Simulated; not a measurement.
Some atoms of an NVE trajectory of MoSi2 (C11b type), cell Si36Mo18, begun in the crystal structure, held near 2 GPa [in the run: it stayed crystalline; mean temperature 303 K (target 300 K); density 6.21 g/cm³]; time step 2.0 fs, velocity Verlet. Calculation: PBE (plane waves, PAW). On the run's last frame a denser k-mesh moved the forces by 0.048 eV/Å rms, the static pressure by 0.12 GPa and the free energy by 3 meV/atom, which is about how far such values are converged.

```json
[
 {"atom": "Si14", "mass (u)": "28.085", "x y z (Å)": "0.03927 6.44182 2.84627", "v (Å/fs)": "0.000017 -0.000349 0.002728", "F (eV/Å)": "-0.0035 -0.6217 -0.9552"},
 {"atom": "Si26", "mass (u)": "28.085", "x y z (Å)": "3.22835 3.28984 2.67646", "v (Å/fs)": "0.000135 -0.000730 -0.002053", "F (eV/Å)": "0.0315 -0.5612 0.8022"},
 {"atom": "Si39", "mass (u)": "28.085", "x y z (Å)": "6.48656 0.04772 5.31468", "v (Å/fs)": "-0.000492 -0.005044 0.000547", "F (eV/Å)": "-0.1802 -0.9288 -0.0568"},
 {"atom": "Si40", "mass (u)": "28.085", "x y z (Å)": "8.04303 1.50312 6.59156", "v (Å/fs)": "0.000087 0.000149 0.002522", "F (eV/Å)": "0.6845 0.6706 0.8244"},
 {"atom": "Mo42", "mass (u)": "95.950", "x y z (Å)": "8.05407 1.55192 3.95254", "v (Å/fs)": "-0.000620 -0.000434 -0.001482", "F (eV/Å)": "0.2291 0.4248 1.4487"},
 {"atom": "Mo47", "mass (u)": "95.950", "x y z (Å)": "6.45373 3.22007 0.13676", "v (Å/fs)": "-0.000228 -0.001494 -0.001622", "F (eV/Å)": "-0.1692 -0.7738 -0.6361"}
]
```

Give their positions one step later.

x' = x + vΔt + FΔt²/(2m), with 1 eV/(Å·u) = 0.0096485 Å/fs².
```tsv
atom	x' y' z' (Å)
Si14	0.03930 6.44069 2.85107
Si26	3.22864 3.28800 2.67290
Si39	6.48545 0.03700 5.31574
Si40	8.04367 1.50388 6.59717
Mo42	8.05288 1.55114 3.94987
Mo47	6.45324 3.21693 0.13339
```
